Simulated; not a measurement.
# (LiBr)n/(NaCl)m (110) superlattices, rock salt type

Atoms and period relaxed at a fixed in-plane lattice; gaps on the mesh and listed points. Materials are held in the type named, stable or not.

Calculation: PBE (plane waves to 420 eV, PAW). Scalar-relativistic, without spin–orbit coupling; PBE gaps are too small against experiment.

```
n/m       in-plane lattice  period (Å)  PBE gap (eV)
--------  ----------------  ----------  ------------
(1) 7/7                BaO       27.89          4.25
(2) 7/7               LiBr       28.11          4.22
(3) 8/12              LiBr       40.37          4.11
(4) 11/7              LiBr         [?]          4.22
(5) 2/12              NaCl       28.00          4.22
(6) 13/1              NaCl       26.96          4.53
```

Question: Fill in the missing entries.

Answer: 
- (4) 11/7, period (Å): 35.90
